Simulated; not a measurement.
The parent structure is KNbO$_{3}$ in the cubic perovskite structure (space group Pm-3m, No. 221; a = 3.986 Å).

It is then changed as follows: an isotropic linear strain of +1.32 %; the atoms relax in the strained cell.

Levels (PAW): PBEsol (420 eV, no SOC); r2SCAN (500 eV, no SOC); HSE06 (420 eV, no SOC).

At the geometry relaxed with PBEsol, these levels gave the following band gaps, in shuffled order: (a) 1.87 eV, (b) 2.74 eV, (c) 1.45 eV.

**Question.** Match each gap to its level.

**Answer.** (a) r2SCAN; (b) HSE06; (c) PBEsol.

Single points use the geometry relaxed with PBEsol. HSE06 gaps are upper bounds (no full band path). Stability against distortions was not tested. Many cubic perovskites are stable only at high temperature; tilts and polar distortions were not tested. This is not the structure that KNbO3 has at room temperature and ambient pressure.
